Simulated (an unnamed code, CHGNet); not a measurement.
# Rutile MgH2, cohesive energy

Reference value: 2.26 ± 0.003 eV/atom (measured, 0 K, zero-point energy not removed; as tabulated in Pozzo and Alfè (2008), arXiv:0801.2865).

Task: What do CHGNet 0.3.0, LDA, PBE, r²SCAN, Hartree–Fock give, and how far is each from the reference?

Result: 
```csv
level (code),value (eV/atom),cell (Å³/atom),difference (eV/atom)
CHGNet 0.3.0,2.40,10.17,+0.14
LDA (unnamed code),2.53,9.72,+0.27
PBE (unnamed code),2.19,10.25,-0.07
r²SCAN (unnamed code),2.39,10.04,+0.13
Hartree–Fock (unnamed code),1.80,10.54,-0.46
```

Leaving aside CHGNet 0.3.0 (doubt noted below): Once the reference is moved by up to 0.10 eV/atom (a margin picked here for doubts on the reference and the settings; it doesn't cover the zero-point motion of a hydride) and values within 0.03 eV/atom count as equal, the nearest can be PBE (-0.07 eV/atom) or r²SCAN (+0.13 eV/atom). By the same margin the farthest can be Hartree–Fock (-0.46 eV/atom) or LDA (+0.27 eV/atom).

Free atoms are spin-polarised, in the lowest state found; at levels without +SOC their spin–orbit coupling is left out. The reference isn't brought to a static lattice, while the calculations are for one, so the differences are not the levels' errors alone. Zero-point motion lowers the measured cohesive energy, and strongly so with light hydrogen: a static reference would lie higher, farther from PBE and Hartree–Fock and closer to r²SCAN and LDA.  CHGNet 0.3.0: free atoms can lie outside what these potentials were trained on. CHGNet 0.3.0: the energies of CHGNet 0.3.0 can hold anion corrections fitted to measured formation enthalpies. Each level is taken at its own relaxed cell. Cutoffs and k meshes differ between the levels. The unnamed code's density-functional and Hartree–Fock values are scalar-relativistic unless marked +SOC, with PAW data made under PBE.

Machine-learned potentials (CHGNet 0.3.0) are trained on DFT data: a solid inside that data is no test of them.

Differences are worked out from the printed values.

The unnamed code is a program for electronic structure.
